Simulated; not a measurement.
Functionals compared on the (10-11) surface of WC-type MoN in its 1x1 cell (cut with top plane N, bottom plane Mo), outermost plane spacing 0.31 Å in the ideal cut, in the program (plane waves, PAW). The structure was relaxed with PBE; the other rows are single points on it, each with its references at the same level. Cutoff 420 eV. The surface energy is the mean of two unlike faces.

Slab: 12 atoms, Mo6N6, 9.7 Å thick at the start (thin: gaps and levels are the slab's own); k 14x10x1, smearing 0.1 eV, dipole-corrected; all atoms relaxed; held to the part of the start's symmetry that mesh and held atoms allow; no spin, no spin-orbit, no U. These notes are the PBE run's.

```json
[
 {"functional": "PBE", "surface energy (J/m²)": "1.62", "work function of the top face (eV)": "4.31", "rough cost of the single point": "–"},
 {"functional": "LDA", "surface energy (J/m²)": "?", "work function of the top face (eV)": "?", "rough cost of the single point": "roughly 2.1 core-minutes"},
 {"functional": "PBEsol", "surface energy (J/m²)": "2.02", "work function of the top face (eV)": "4.42", "rough cost of the single point": "around 120 core-seconds (rough)"},
 {"functional": "RPBE", "surface energy (J/m²)": "1.36", "work function of the top face (eV)": "4.14", "rough cost of the single point": "around 2.0 core-minutes (rough)"}
]
```

Q: What belongs in the gaps?

A: 
- LDA, surface energy (J/m²): 2.23
- LDA, work function of the top face (eV): 4.70

The program is a quantum-chemistry and plane-wave code.
